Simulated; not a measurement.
Input:

```xyz
3
Lattice="3.5765 0.0000 0.0000 -1.7882 3.0973 0.0000 0.0000 0.0000 5.2416" Properties=species:S:1:pos:R:3 pbc="T T T"
Sn     0.0000     0.0000     0.0000
S      0.0000     2.0649     1.4704
S      1.7882     1.0324     3.7712
```

The cell and atoms are relaxed under a pressure of 5 GPa. No spin polarisation.

Level of theory: PBEsol-D3(BJ), scalar-relativistic without spin-orbit coupling. Settings: 11×11×6 k-points, 0.05 eV Fermi–Dirac smearing.

Question: Predict the width of the top valence band and band gap.

Answer: 
* **Width of the top valence band**: 3.05 eV
* **Band gap**: 0.58 eV

Semilocal Kohn–Sham gaps tend to fall short of experiment. No symmetry-breaking start was tried, so stability is untested.
